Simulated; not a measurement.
Effect of Te → Sn on Te

Base system: Te (space group P3_121, No. 152; a = 4.521 Å, c = 5.955 Å; made of chains).

Perturbation: Sn takes the place of Te on all its sites; the structure is relaxed again.

All numbers come from Kohn–Sham DFT with the PBE functional, run with PAW and 420 eV plane waves, no spin-orbit coupling, earlier PAW set. k-mesh 15×15×15 (Γ-centred); smearing 0.05 eV (Fermi–Dirac), for the changed cell.

The volume per atom drops by 5.735 Å³ (35.14 Å³ → 29.40 Å³) and the density grows by 0.67 g/cm³ (6.03 g/cm³ → 6.70 g/cm³). The space group changes from P3_121 (No. 152) to R-3m (No. 166) and the shortest interatomic distance rises by 0.1984 Å (2.889 Å → 3.088 Å). The band gap changes from 0.23 eV to zero.

Final structure:

```
Sn
1.0
    2.21413     1.27833     1.73140
   -2.21413     1.27833     1.73140
    0.00000    -2.55666     1.73140
Sn
1
Direct
  0.00000   0.00000   0.00000
```

Spin-orbit coupling, missing from the scalar runs, can matter with Te. Stability against distortions was not tested. As relaxed here, Sn is a hypothetical phase, not in the database extracts checked. No dispersion term is included, though the crystal is made of layers, chains or molecules, so its spacings can come out too wide. The zero or small gap of Te can change with the level of theory.
